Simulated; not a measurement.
For MgO2H2 (P-3m1, No. 164), PBE (PAW) gives:

- lattice parameter a: 3.191 Å
- c axis length: 4.832 Å
- cohesive energy: 4.18 eV/atom

Q: What does Hartree–Fock (plane waves, PAW) give for the same quantities?

A: 
- lattice constant a: 3.143 Å (decreases by 1.5 %)
- lattice parameter c: 5.302 Å (grows by 9.7 %)
- cohesive energy: 2.98 eV/atom (drops by 1.20 eV/atom)

Changes are worked out from the printed values.

Unless a cell is named, each level is at its own relaxed cell (PBE 8.52, Hartree–Fock 9.07 Å³/atom).

The program's density-functional and Hartree–Fock values are scalar-relativistic unless marked +SOC, with PAW data made under PBE.
